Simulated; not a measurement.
Ru on the 1x1 (111) surface of fcc Al, one in a 2x2 cell, energies for each (28.3 Å²). Energies are against an atom of hcp Ru, without zero-point or thermal terms; each row is named by its start.

Level of theory: PBE (plane waves to 420 eV, PAW).

Slab: 17 atoms, 7.0 Å thick at the start under the adsorbate (thin: gaps and levels are the slab's own); k 6x6x1, smearing 0.1 eV, dipole-corrected; 8 atoms held, the rest relaxed; each run with such symmetry as its start has; spin-polarised, no spin-orbit, no U, no dispersion correction.

A negative adsorption energy means that the adsorbate is more stable on the surface than in its reference. Heights count from the host atoms within 0.3 Å of the top one.

```tsv
starting site	E_ads (eV)	height (Å)	nearest host atom (Å)	bonded to	Δ work function (eV)	lateral drift (Å)	moment (μB)
top Al (the adsorbate rearranged the host)	1.47	-0.01	Al 2.29	7 Al	0.33	0.0	0.0
hollow Al-Al-Al over Al at depth 2.3 Å	___	0.83	Al 2.33	3 Al	-0.17	0.0	0.0
hollow Al-Al-Al over Al at depth 4.6 Å	1.63	___	Al 2.34	3 Al	___	0.0	0.0
bridge Al-Al (span 2.9 Å)	1.25	0.87	Al 2.31	4 Al	-0.15	0.5	0.0
```

Problem. Some entries are withheld; supply them.

Solution. 
- hollow Al-Al-Al over Al at depth 2.3 Å, E_ads (eV): 1.42
- hollow Al-Al-Al over Al at depth 4.6 Å, height (Å): 0.93
- hollow Al-Al-Al over Al at depth 4.6 Å, Δ work function (eV): -0.12
